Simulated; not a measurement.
Base system: ZrO₂ in the fluorite structure (space group Fm-3m, No. 225; a = 5.1159 Å). Axes: x, y, z lie along the cube axes.

All numbers come from Kohn–Sham DFT with the PBE functional, run with PAW and 420 eV plane waves, without spin-orbit coupling.

Now apply this change: tensor shear ε_yz = −2.16 % (engineering shear γ = -0.0432); the atoms relax in the strained cell.

### Question
What does the calculation give for the largest internal atomic displacement after the change?

### Answer
The largest internal atomic displacement comes out as 0.015 Å.

### Question
What happens to the stress?

### Answer
The stress (xx, yy, zz, yz, xz, xy; compression positive) comes out as (0.18, 0.30, 0.30, 2.69, 0.00, 0.00) GPa.

No phonon test of stability was made. This is not the structure that ZrO2 has at room temperature and ambient pressure.
